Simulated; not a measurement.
**What Li interstitial (started 2.15 Å from the nearest host atom) does to ZnS**

Base system: a 24-atom supercell of ZnS in the wurtzite structure (space group P6_3mc, No. 186; a = 3.845 Å, c = 6.306 Å) at its relaxed geometry.

It is then changed as follows: a neutral Li interstitial (started 2.15 Å from the nearest host atom), atoms relaxed at fixed cell.

Calculations: plane-wave PAW DFT at the PBE level (unnamed code 420 eV), no SOC. k-mesh 3×4×4 (Γ-centred); smearing 0.01 eV (Fermi–Dirac).

```json
{
 "gap_of_the_supercell": "zero (base 2.08 eV)",
 "total_moment_of_the_cell": "0.0 μB",
 "final_site_of_the_added_atom": "6 S at 2.45–2.99 Å (Zn neighbours, some of them as near, not listed)"
}
```

Cost of the whole job for the changed cell (relaxation, final SCF and bands): about 30 core-minutes (a rough figure).

The zero gap doesn't mean that the gap of ZnS itself has closed: neutral Li brings an odd electron, and with no moment this leaves a band half filled, so the cell counts as a metal. The cell is small, so the values are those of an ordered compound at a high defect concentration; dilute-limit values will differ. A case with no gap was solved on a k-mesh chosen for an insulator, which is coarse for it. The cell with the defect had no symmetry (P1) from the start, so none held the Li atom in place; other starting sites were not compared here. Seeded moments were not kept for Li interstitial (started 2.15 Å from the nearest host atom). The defect cell is spin-polarised and ends with 0.0 μB.
